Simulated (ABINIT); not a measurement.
## Several settings converged on InN (F-43m, 2 atoms in the cell)

```yaml
crystal:
  lattice:
    - [0.00000, 2.47755, 2.47755]
    - [2.47755, 0.00000, 2.47755]
    - [2.47755, 2.47755, 0.00000]
  atoms:
    - { symbol: In, position: [0.00000, 0.00000, 0.00000] }
    - { symbol: N, position: [0.25000, 0.25000, 0.25000] }
```

Base method: LDA (PW92), norm-conserving pseudopotentials (PseudoDojo nc-sr-04 LDA standard) (plane waves; ABINIT).

Base settings: pseudos = [In.upf, N.upf]; ecut = 42 Ha; occopt = 3; tsmear = 0.00073499 Ha; ngkpt = 6 6 6; nshiftk = 1; shiftk = 0 0 0; potentials = PseudoDojo nc-sr-04 LDA standard; nband = 14; kptopt = 1.

**Zone-centre phonons against the cutoff**

In this ladder: tolvrs = default; prtwf = default; prtden = default; istwfk = *1; tolvrs1 = 1e-16; ndtset = 2; prtwf1 = 1; getwfk2 = 1; kptopt2 = 2.

The mesh stays at the base's, so the ladder's end is converged at best in this setting alone.

Frequencies are those of the unrelaxed cell, without the LO-TO term of polar crystals.

Only quantities that move along the ladder and can be compared are tabulated.

| ecut | highest zone-centre frequency (cm⁻¹) |
|---|---|
| 21 Ha | 447.9 |
| 29 Ha | 460.8 |
| 42 Ha | 457.9 |
| 63 Ha | 457.9 |

Coarsest ecut that holds the highest zone-centre frequency within 5 cm⁻¹ of the last step, with all finer ones: 29 Ha; the step before is off by 10 cm⁻¹.

**Zone-centre phonons against the mesh**

In this ladder: tolvrs = default; prtwf = default; prtden = default; istwfk = *1; tolvrs1 = 1e-16; ndtset = 2; prtwf1 = 1; getwfk2 = 1; kptopt2 = 2.

Frequencies are those of the unrelaxed cell, without the LO-TO term of polar crystals.

Only quantities that move along the ladder and can be compared are tabulated.

| ngkpt | highest zone-centre frequency (cm⁻¹) |
|---|---|
| 3 3 3 | 449.3 |
| 5 5 5 | 456.4 |
| 7 7 7 | 458.8 |
| 9 9 9 | 459.6 |

Coarsest ngkpt that holds the highest zone-centre frequency within 2 cm⁻¹ of the last step, with all finer ones: 7 7 7; the step before is off by 3.2 cm⁻¹.

On the base run: the starting cell has typed, rounded lattice constants, without a prior relaxation at this level. Its lattice was rescaled by up to half a per cent. The run gives no clean gap (levels at the Fermi energy touch, overlap or are partly filled at this smearing), which alone does not show that the compound is a metal.
